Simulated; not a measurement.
Pair distribution function (C-Si) of SiC (zinc blende; 3C polytype), cell Si32C32, started from the crystal [in the run: it stayed crystalline; mean temperature 1782 K (target 1880 K); density 3.06 g/cm³, volume +5 % from the start crystal's; mean pressure -0.8 GPa against a target of 0; Γ point only, which a denser mesh shifts by 0.0 GPa in pressure and 0.10 eV/Å in forces], from MD at 1782 K. All values below come from PBE (plane waves, PAW). Volume per atom 10.89 Å³, mean pressure -0.8 GPa.

```
r (Å) | g(r)
     1.14 |  0.00
     1.18 |  0.00
     1.22 |  0.00
     1.26 |  0.00
     1.30 |  0.00
     1.34 |  0.00
     1.38 |  0.00
     1.42 |  0.00
     1.46 |  0.00
     1.50 |  0.00
     1.54 |  0.00
     1.58 |  0.00
     1.62 |  0.03
     1.66 | # 0.16
     1.70 | ### 0.60
     1.74 | ####### 1.72
     1.78 | ############### 3.49
     1.82 | ###################### 5.26
     1.86 | ############################ 6.65
     1.90 | ############################## 7.21
     1.94 | ############################ 6.69
     1.98 | ###################### 5.24
     2.02 | ################ 3.93
     2.06 | ########### 2.55
     2.10 | ###### 1.51
     2.14 | #### 0.89
     2.18 | ## 0.54
     2.22 | # 0.24
     2.26 | # 0.13
     2.30 |  0.06
     2.34 |  0.02
     2.38 |  0.01
     2.42 |  0.00
     2.46 |  0.00
     2.50 |  0.00
     2.54 |  0.00
     2.58 |  0.00
     2.62 |  0.00
     2.66 |  0.00
     2.70 |  0.00
     2.74 |  0.00
     2.78 |  0.00
     2.82 |  0.00
     2.86 |  0.00
     2.90 |  0.00
     2.94 |  0.00
     2.98 |  0.00
     3.02 |  0.00
     3.06 |  0.00
     3.10 |  0.01
     3.14 |  0.01
     3.18 |  0.04
     3.22 |  0.06
     3.26 | # 0.14
     3.30 | # 0.26
     3.34 | ## 0.49
     3.38 | ### 0.73
     3.42 | ##### 1.11
     3.46 | ####### 1.63
     3.50 | ######### 2.21
     3.54 | ############ 2.83
     3.58 | ############# 3.20
     3.62 | ############### 3.63
     3.66 | ################ 3.86
     3.70 | ################ 3.85
     3.74 | ############### 3.55
     3.78 | ############# 3.08
     3.82 | ########## 2.47
     3.86 | ######## 1.92
     3.90 | ##### 1.31
     3.94 | #### 0.89
     3.98 | ## 0.56
     4.02 | # 0.33
     4.06 | # 0.18
     4.10 |  0.08
     4.14 |  0.04
     4.18 |  0.02
     4.22 |  0.01
     4.26 |  0.00
     4.30 |  0.00
     4.34 |  0.01
     4.38 |  0.02
```

State where the first shell ends and the number of neighbours in it.

g is nil from 2.4 to 3.1 Å, so any cut there serves; 4.0 Si round each C and 4.0 C round each Si in the shell, from n = 4πρ∫r²g(r)dr, where ρ is the number density of the neighbour species alone (half that of all atoms here).
